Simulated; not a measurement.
Point defects in C

Consider an 8-atom supercell of C in the diamond structure (space group Fd-3m, No. 227) at its relaxed geometry.

```xyz
8
Lattice="-3.5716 0.0000 0.0000 0.0000 0.0000 3.5716 0.0000 3.5716 0.0000" Properties=species:S:1:pos:R:3 pbc="T T T"
C     -1.7858     1.7858     1.7858
C      0.0000     0.0000     1.7858
C      0.0000     1.7858     0.0000
C     -1.7858     0.0000     0.0000
C     -0.8929     2.6787     2.6787
C     -2.6787     0.8929     2.6787
C     -2.6787     2.6787     0.8929
C     -0.8929     0.8929     0.8929
```

One neutral defect a cell, atoms relaxed at fixed cell.

Method: PBE, PAW, 420 eV (no spin-orbit coupling), earlier PAW set.

For the base:

The pressure comes out as 0.0 GPa.

Task: The aim is a pressure between 107.7 GPa and 113.8 GPa. Which of these changes reaches it?
A. C interstitial (started 1.46 Å from the nearest host atom)
B. Li interstitial (started 1.46 Å from the nearest host atom)
C. C vacancy

Result: A, C interstitial (started 1.46 Å from the nearest host atom). It gives 110.7 GPa; C vacancy gives -0.2 GPa; Li interstitial (started 1.46 Å from the nearest host atom) gives 61.0 GPa. Changes not listed may reach it too

Other magnetic orders, which the real material may have, were not ruled out. In so small a cell the defect repeats every few ångströms: this is an ordered compound, not a dilute defect. A case with no gap was solved on a k-mesh chosen for an insulator, which is coarse for it. Starting moments died away, wholly or in part, for C interstitial (started 1.46 Å from the nearest host atom), C vacancy and Li interstitial (started 1.46 Å from the nearest host atom); another magnetic solution may exist.
